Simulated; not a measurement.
Consider CsPbCl3 in the cubic perovskite structure (space group Pm-3m, No. 221; a = 5.619 Å).

One thing is altered: cell and atoms relaxed at a pressure of 1.8 GPa.

Levels (PAW): PBEsol (420 eV, no SOC); r2SCAN (500 eV, no SOC); HSE06 (420 eV, without spin-orbit coupling).

At the geometry relaxed with PBEsol, these levels gave the following band gaps, in shuffled order: (a) 2.29 eV, (b) 2.00 eV, (c) 1.53 eV.

**Question.** Match each gap to its level.

**Answer.** (a) HSE06; (b) r2SCAN; (c) PBEsol.

Single points use the geometry relaxed with PBEsol. HSE06 gaps are upper bounds (no full band path). Spin-orbit coupling, missing from the scalar runs, can matter with Pb. Load acts through the strain it causes; cell and atoms are relaxed under it. No phonon test of stability was made. Many cubic perovskites are stable only at high temperature; tilts and polar distortions were not tested. This is not the structure that CsPbCl3 has at room temperature and ambient pressure.
